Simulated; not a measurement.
**Effect of isotropic strain +0.60 % on PtS2**

The parent structure is PtS2 in the CdI2 type structure (space group P-3m1, No. 164; a = 3.560 Å, c = 4.382 Å; relaxed with 0.1 eV smearing). This functional pulls the layers much too close together: the measured c axis of PtS2 is far longer, so the numbers below describe a collapsed structure, not the real layered crystal.

Perturbation: the cell is scaled by 1.0060 in all directions; the atoms relax in the strained cell.

All numbers come from Kohn–Sham DFT with the PBEsol-D3(BJ) functional, run with PAW and 420 eV plane waves, no spin-orbit coupling, earlier PAW set. Γ-centred 19×19×13 mesh, Fermi–Dirac width 0.1 eV.

```csv
quantity,base,changed,shift
volume per atom,16.03 Å³,16.32 Å³,+0.29 Å³
space group,P-3m1 (No. 164),P-3m1 (No. 164),–
shortest interatomic distance,237.4 pm,238.1 pm,+0.7 pm
energy relative to the base (free energy F),0 meV/atom,+1.7 meV/atom,+1.7 meV/atom
"pressure (mean of the normal stresses, compression positive)",0.0 GPa,-1.8 GPa,-1.8 GPa
band gap,zero,zero,–
largest internal atomic displacement,–,0.015 Å,–
```

Stability against distortions was not tested. All final runs are without spin polarisation. The zero gap belongs to the collapsed structure; real bulk PtS2 is a semiconductor.
